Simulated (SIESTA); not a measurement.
SIESTA run on AlCo (P1, 2 atoms in the cell): self-consistent single point.

Computed with GGA PBE, numerical atomic orbitals DZP, PseudoDojo PBE standard norm-conserving potentials (rewritten from UPF to PSML) run with SIESTA 5.4.2.

The change in words: atoms moved at random. Reference geometry:
```
AlCo
1.0
    2.79515     0.00000     0.00000
    0.00000     2.79515     0.00000
    0.00000     0.00000     2.79515
Al Co
1 1
Direct
  0.00000   0.00000   0.00000
  0.50000   0.50000   0.50000
```

Reference input (self-consistent single point, DFT, GGA PBE, numerical atomic orbitals DZP, PseudoDojo PBE standard norm-conserving potentials (rewritten from UPF to PSML)): XC.functional = GGA; XC.authors = PBE; potentials = PseudoDojo PBE standard; PAO.BasisSize = DZP; PAO.EnergyShift = 0.01 Ry; MeshCutoff = 350 Ry; kgrid.MonkhorstPack = 9 9 9; OccupationFunction = MP; OccupationMPOrder = 0; ElectronicTemperature = 3156.43 K; MaxSCFIterations = 150; SCF.Mixer.Method = Broyden. This run's input differs from it in these lines:

```diff
@@ -18,4 +18,4 @@
 %block AtomicCoordinatesAndAtomicSpecies
-     0.000000000    0.000000000    0.000000000  1
-     0.500000000    0.500000000    0.500000000  2
+    -0.004551000   -0.002499000   -0.004991000  1
+     0.504551000    0.502499000    0.504991000  2
 %endblock AtomicCoordinatesAndAtomicSpecies
```

Output, abridged:

```
        iscf     Eharris(eV)        E_KS(eV)     FreeEng(eV)     dDmax    Ef(eV) dHmax(eV)
   scf:    1    -4176.020260    -4214.353652    -4214.356045  1.344338 -3.178813 23.911818
   scf:    2    -4222.946998    -4226.791584    -4226.818235  0.342849 -5.999382  4.642633
   scf:    3    -4227.560279    -4227.430765    -4227.454697  0.039066 -5.477385  0.318818
   scf:    4    -4227.455172    -4227.445367    -4227.470074  0.047320 -5.448913  0.278683
   scf:    5    -4227.446738    -4227.446790    -4227.471554  0.004299 -5.479006  0.024523
   [... 4 lines left out ...]
   scf:   10    -4227.446783    -4227.446786    -4227.471583  0.000110 -5.481465  0.000613
   scf:   11    -4227.446785    -4227.446785    -4227.471583  0.000048 -5.481628  0.000316
   scf:   12    -4227.446785    -4227.446785    -4227.471583  0.000018 -5.481702  0.000204
   scf:   13    -4227.446785    -4227.446785    -4227.471583  0.000007 -5.481728  0.000165
SCF Convergence by DM+H criterion
max |DM_out - DM_in|         :     0.0000074312
max |H_out - H_in|      (eV) :     0.0001651458
SCF cycle converged after 13 iterations

Using DM_out to compute the final energy and forces

siesta: E_KS(eV) =            -4227.4468

siesta: E_KS - E_eggbox =     -4227.4468

siesta: Atomic forces (eV/Ang):
     1    0.235603    0.128438    0.258759
     2   -0.234969   -0.128304   -0.259403
   Tot    0.000634    0.000134   -0.000644
   Max    0.259403
   Res    0.215222    sqrt( Sum f_i^2 / 3N )
   Max    0.259403    constrained

Stress tensor Voigt[x,y,z,yz,xz,xy] (kbar):     -109.93     -109.87     -110.02       -0.92       -2.15       -0.71
(Free)E + p*V (eV/cell)    -4225.9730
Target enthalpy (eV/cell)    -4227.4716

siesta: Program's energy decomposition (eV):
siesta: FreeEng =     -4227.471583

   [... lines left out ...]
siesta:    -0.068616   -0.000443   -0.001345
siesta:    -0.000443   -0.068577   -0.000573
siesta:    -0.001345   -0.000573   -0.068669

siesta: Cell volume =         21.838196 Ang**3

siesta: Pressure (static):
siesta:                Solid            Molecule  Units
siesta:           0.00074737          0.00089455  Ry/Bohr**3
siesta:           0.06862059          0.08213411  eV/Ang**3
siesta:         109.94230042        131.59334959  kBar
```

The run converged in 13 iterations. Against the reference run the free energy rises by 3.7 meV/atom, the pressure goes from 10.75 to 10.99 GPa and the largest force goes from 0.000 to 0.373 eV/Å.

The starting cell comes from a database of computed structures (which also holds hypothetical and non-ambient phases and stackings), without a prior relaxation at this level. Its lattice was rescaled by a random factor within 2.5 % of one. For this run, on top of that: atoms moved at random. Spin polarisation is off. Values carry the incompleteness of an atom-centred basis. With a pressure of about 11 GPa the cell is away from its equilibrium volume at this level.

Cost on one core of a shared machine: roughly 60 s.
